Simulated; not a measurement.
Start of a relaxation of (AlAs)5/(MgSe)5 wurtzite (10-10) superlattice on AlAs (AlAs and MgSe held in this type, which need not be the stable form):

```
CELL_PARAMETERS angstrom
      4.04208     0.00000     0.00000
      0.00000     6.64291     0.00000
      0.00000     0.00000    36.37418
ATOMIC_POSITIONS crystal
  Al 0.00000 0.00000 0.00000
  As 0.00000 0.37600 0.00000
  Al 0.50000 0.50000 0.03207
  As 0.50000 0.87600 0.03207
  Al 0.50000 0.00000 0.09622
  As 0.50000 0.37600 0.09622
  Al 0.00000 0.50000 0.12829
  As 0.00000 0.87600 0.12829
  Al 0.00000 0.00000 0.19244
  As 0.00000 0.37600 0.19244
  Al 0.50000 0.50000 0.22451
  As 0.50000 0.87600 0.22451
  Al 0.50000 0.00000 0.28865
  As 0.50000 0.37600 0.28865
  Al 0.00000 0.50000 0.32073
  As 0.00000 0.87600 0.32073
  Al 0.00000 0.00000 0.38487
  As 0.00000 0.37600 0.38487
  Al 0.50000 0.50000 0.41694
  As 0.50000 0.87600 0.41694
  Mg 0.50000 0.00000 0.48361
  Se 0.50000 0.37600 0.48361
  Mg 0.00000 0.50000 0.51821
  Se 0.00000 0.87600 0.51821
  Mg 0.00000 0.00000 0.58739
  Se 0.00000 0.37600 0.58739
  Mg 0.50000 0.50000 0.62199
  Se 0.50000 0.87600 0.62199
  Mg 0.50000 0.00000 0.69118
  Se 0.50000 0.37600 0.69118
  Mg 0.00000 0.50000 0.72577
  Se 0.00000 0.87600 0.72577
  Mg 0.00000 0.00000 0.79496
  Se 0.00000 0.37600 0.79496
  Mg 0.50000 0.50000 0.82955
  Se 0.50000 0.87600 0.82955
  Mg 0.50000 0.00000 0.89874
  Se 0.50000 0.37600 0.89874
  Mg 0.00000 0.50000 0.93333
  Se 0.00000 0.87600 0.93333
```

Computed with PBE (plane waves to 420 eV, PAW). Spin–orbit coupling is left out. Its k-point mesh 6×4×1, Fermi–Dirac width 0.01 eV.

Held fixed: cell quantities a, b, angles; free forces relaxed under 0.02 eV/Å.

### Question
What does it relax into, and how much energy is released?

### Answer
The energy falls by 0.508 eV, and the end has space group Pmn2_1, which the start had and the run cannot lower.

```
CELL_PARAMETERS angstrom
      4.04208     0.00000     0.00000
      0.00000     6.64291     0.00000
      0.00000     0.00000    36.73583
ATOMIC_POSITIONS crystal
  Al 0.00000 0.99974 0.00373
  As 0.00000 0.36758 0.00229
  Al 0.50000 0.48368 0.03441
  As 0.50000 0.86024 0.03316
  Al 0.50000 0.98841 0.09691
  As 0.50000 0.36263 0.09808
  Al 0.00000 0.48778 0.12961
  As 0.00000 0.86236 0.12861
  Al 0.00000 0.98826 0.19217
  As 0.00000 0.36270 0.19310
  Al 0.50000 0.48826 0.22478
  As 0.50000 0.86270 0.22384
  Al 0.50000 0.98778 0.28734
  As 0.50000 0.36236 0.28834
  Al 0.00000 0.48841 0.32004
  As 0.00000 0.86263 0.31886
  Al 0.00000 0.98368 0.38253
  As 0.00000 0.36024 0.38378
  Al 0.50000 0.49974 0.41322
  As 0.50000 0.86758 0.41465
  Mg 0.50000 0.99730 0.48119
  Se 0.50000 0.38891 0.47810
  Mg 0.00000 0.51111 0.51567
  Se 0.00000 0.89482 0.52003
  Mg 0.00000 0.00775 0.58705
  Se 0.00000 0.39349 0.58288
  Mg 0.50000 0.50774 0.62054
  Se 0.50000 0.89340 0.62443
  Mg 0.50000 0.00812 0.69158
  Se 0.50000 0.39394 0.68789
  Mg 0.00000 0.50812 0.72537
  Se 0.00000 0.89394 0.72906
  Mg 0.00000 0.00774 0.79640
  Se 0.00000 0.39340 0.79251
  Mg 0.50000 0.50775 0.82989
  Se 0.50000 0.89349 0.83407
  Mg 0.50000 0.01111 0.90128
  Se 0.50000 0.39482 0.89691
  Mg 0.00000 0.49730 0.93575
  Se 0.00000 0.88891 0.93885
```
